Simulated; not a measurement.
Start from W in the bcc (W type) structure (space group Im-3m, No. 229; a = 3.184 Å; relaxed with 0.1 eV smearing). Axes: x, y, z lie along the cube axes.

The values are results of Kohn–Sham DFT with the PBE functional, run with PAW and 420 eV plane waves, no SOC, not measurements.

Strains are applied to the cell and any free atomic positions relax.

One change was made to it. Results:

| quantity | base | after |
|---|---|---|
| band gap | zero | zero |
| energy relative to the base (free energy F) | 0 meV/atom | +2.5 meV/atom |

Q: What was done to the base?
A) uniaxial strain ε_zz = +0.50 %
B) uniaxial strain ε_zz = +2.00 %
C) uniaxial strain ε_zz = −2.50 %
D) uniaxial strain ε_zz = +2.50 %
E) uniaxial strain ε_zz = +1.00 %

A: E, uniaxial strain ε_zz = +1.00 %. For comparison, the energy relative to the base in the other runs: uniaxial strain ε_zz = +2.50 % gives +15 meV/atom; uniaxial strain ε_zz = +2.00 % gives +9.8 meV/atom; uniaxial strain ε_zz = +0.50 % gives +0.6 meV/atom; uniaxial strain ε_zz = −2.50 % gives +17 meV/atom.

Stability against distortions was not tested. All final runs are without spin polarisation.
